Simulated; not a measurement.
A structure of MnP-type NiSi (1 0 0) on wurtzite GaN (0 0 1) (film strained to the substrate, faces as cut) off equilibrium:

```
CELL_PARAMETERS angstrom
      5.57456     0.00000    -0.16149
      0.00000     3.21848    -0.00600
     -1.01391     0.88884    25.55748
ATOMIC_POSITIONS crystal
  Ga 0.21967 0.97480 0.05805
  Ga 0.72274 0.47438 0.05818
  Ga 0.59336 0.93805 0.16027
  Ga 0.09362 0.43832 0.16056
  N  0.25165 0.94547 0.13640
  N  0.75248 0.44507 0.13638
  N  0.54795 0.98209 0.03779
  N  0.04618 0.48197 0.03603
  Ga 0.29674 0.90573 0.26226
  Ga 0.79647 0.40632 0.26227
  Ga 0.66419 0.87804 0.36403
  Ga 0.16446 0.37785 0.36383
  N  0.32344 0.88427 0.33963
  N  0.82302 0.38452 0.33970
  N  0.62198 0.91314 0.23770
  N  0.12191 0.41261 0.23785
  Ga 0.36084 0.85504 0.46597
  Ga 0.86293 0.35520 0.46569
  Ga 0.71880 0.84701 0.57040
  Ga 0.22864 0.33796 0.57868
  N  0.37576 0.84210 0.54300
  N  0.88549 0.34471 0.54270
  N  0.68733 0.86111 0.44115
  N  0.18780 0.36119 0.44074
  Ni 0.98104 0.63348 0.75350
  Ni 0.81832 0.65801 0.65534
  Ni 0.45855 0.16231 0.65772
  Ni 0.34761 0.13131 0.76047
  Si 0.56514 0.64297 0.71888
  Si 0.07709 0.14987 0.68673
  Ni 0.04947 0.56861 0.95900
  Ni 0.88322 0.60082 0.85662
  Ni 0.51761 0.09826 0.86245
  Ni 0.42736 0.06212 0.96456
  Si 0.64942 0.57802 0.92683
  Si 0.26269 0.61100 0.82372
  Si 0.13296 0.08770 0.89870
  Si 0.75482 0.12290 0.79270
```

The numbers are results of PBE (plane waves to 420 eV, PAW), not measurements. Spin–orbit coupling is left out; the runs are not spin-polarised. Its k-point mesh 6×10×1, Fermi–Dirac width 0.05 eV.

Task: What forces act on the atoms (eV/Å, in the order given), and what is the pressure?

Result: 
```csv
atom,Fx,Fy,Fz
Ga1,0.005,0.020,0.698
Ga2,-0.170,0.067,0.357
Ga3,0.021,0.024,0.094
Ga4,-0.062,0.021,0.114
N5,-0.040,0.000,-0.216
N6,0.043,0.024,-0.198
N7,-0.207,0.094,-0.732
N8,0.131,0.143,-1.086
Ga9,0.008,0.022,0.062
Ga10,-0.019,0.012,0.047
Ga11,-0.031,0.028,0.015
Ga12,-0.019,0.026,0.042
N13,-0.018,0.010,-0.143
N14,-0.010,0.008,-0.122
N15,-0.025,0.006,-0.032
N16,-0.004,0.011,-0.027
Ga17,-0.170,0.020,0.068
Ga18,0.122,0.063,0.075
Ga19,-0.448,0.235,-1.636
Ga20,-0.511,0.091,-2.174
N21,0.057,0.029,1.238
N22,0.154,0.131,1.251
N23,-0.035,0.031,0.194
N24,0.002,0.020,0.102
Ni25,-0.195,-0.119,0.215
Ni26,0.558,-0.217,1.092
Ni27,0.027,-0.247,0.342
Ni28,0.247,-0.051,-0.288
Si29,0.187,-0.067,-0.082
Si30,0.053,-0.009,-0.276
Ni31,-0.737,-0.288,0.537
Ni32,0.237,0.021,0.334
Ni33,-0.271,0.024,-0.081
Ni34,0.973,-0.120,-0.139
Si35,-0.136,-0.037,0.496
Si36,0.086,-0.011,-0.130
Si37,0.171,0.036,0.094
Si38,0.026,-0.052,-0.105
```

Pressure: 1.00 GPa.
